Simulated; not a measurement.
A junction of GaAs and ZnSe (zinc blende or diamond type) with the (110) plane, the lattice of GaAs, an extra in-plane strain of -1 %, plain interfaces has a valence offset of -1.00 eV and a conduction offset of +0.19 eV (ZnSe less GaAs; cell of 7/7 layers).

Plane-wave PAW runs of the program at 420 eV without spin–orbit coupling: superlattices relaxed at PBE give the line-up of the potential, and HSE06 the edges of the strained bulks, on coarser meshes and at the points of PBE's edges. Conduction edges are the lowest valleys, and lattices are PBE's, which mostly lie over measured ones. Materials are held in the type named, stable or not, and perovskites are cubic and untilted by symmetry.

The pair is picked from cases where an offset moves by 0.05 eV or more; larger jumps than 0.2 eV per 1 % of strain, or 0.6 eV, are left out as doubtful line-ups.

How do they change on going to an extra in-plane strain of -2 %, all else kept?

The valence offset stays within 0.05 eV, at -1.00 eV, and the conduction offset moves by -0.07 eV to +0.12 eV.
